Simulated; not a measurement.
A set of cells, compared by their band gap.

Cell A: C (lonsdaleite, P6₃/mmc), 4 atoms in the cell, k-point mesh 18×18×8 on the run's own vectors.
```yaml
crystal:
  lattice:
    - [2.51158, 0.00000, 0.00000]
    - [-1.25579, 2.17509, 0.00000]
    - [0.00000, 0.00000, 4.18032]
  atoms:
    - { symbol: C, position: [0.33333, 0.66667, 0.56273] }
    - { symbol: C, position: [0.33333, 0.66667, 0.93727] }
    - { symbol: C, position: [0.66667, 0.33333, 0.06273] }
    - { symbol: C, position: [0.66667, 0.33333, 0.43727] }
```

Cell B: C (sp3 polytype, P6₃/mmc), 8 atoms in the cell; this is a structure built by hand that this text hasn't matched to a measured one, k-point mesh 18×18×4 on the run's own vectors.
```
C
1.0
    2.51805     0.00000     0.00000
   -1.25903     2.18070     0.00000
    0.00000     0.00000     8.30464
C
8
Direct
  0.66667   0.33333   0.65553
  0.66667   0.33333   0.84447
  0.00000   0.00000   0.90703
  0.00000   0.00000   0.09297
  0.33333   0.66667   0.15553
  0.33333   0.66667   0.34447
  0.00000   0.00000   0.40703
  0.00000   0.00000   0.59297
```

Cell C: C (sp3 polytype, P6₃/mmc), 12 atoms in the cell; this is a structure built by hand that this text hasn't matched to a measured one, k-point mesh 18×18×4 on the run's own vectors.
```
C
1.0
    2.52050     0.00000     0.00000
   -1.26025     2.18282     0.00000
    0.00000     0.00000    12.42905
C
12
Direct
  0.00000   0.00000   0.68686
  0.00000   0.00000   0.81314
  0.33333   0.66667   0.85491
  0.33333   0.66667   0.97923
  0.66667   0.33333   0.02077
  0.66667   0.33333   0.14509
  0.00000   0.00000   0.18686
  0.00000   0.00000   0.31314
  0.66667   0.33333   0.35491
  0.66667   0.33333   0.47923
  0.33333   0.66667   0.52077
  0.33333   0.66667   0.64509
```

Computed with an electronic-structure code (plane waves, PAW), its PAW set soft_1, cutoff 500 eV. The structures are at rest with PBE; other levels are single points on them. Neutral cells; Fermi-Dirac smearing of at most 0.05 eV in the solids, energies taken to zero width. The lattices are those relaxed with PBE, so at other levels the solids can be strained. The structures are the rest points that the relaxations reached, not proven lowest. A dispersion term ran beside these levels; it doesn't touch the electrons. Gaps are highest filled to lowest empty Kohn-Sham level on the run's k-point mesh, states of defects and surfaces included; edges off the mesh make the true gap smaller, and under 0.08 eV counts as none; a gap is called direct where the least direct separation is within 0.02 eV of it.

Task: Give the band gap (eV) at the level r2SCAN, cell by cell.

Result: 
| cell | r2SCAN |
|---|---|
| A | 3.63 (indirect) |
| B | 4.77 (indirect) |
| C | 4.64 (indirect) |

With r2SCAN the value is lowest for A and highest for B.

The program is a first-principles code.
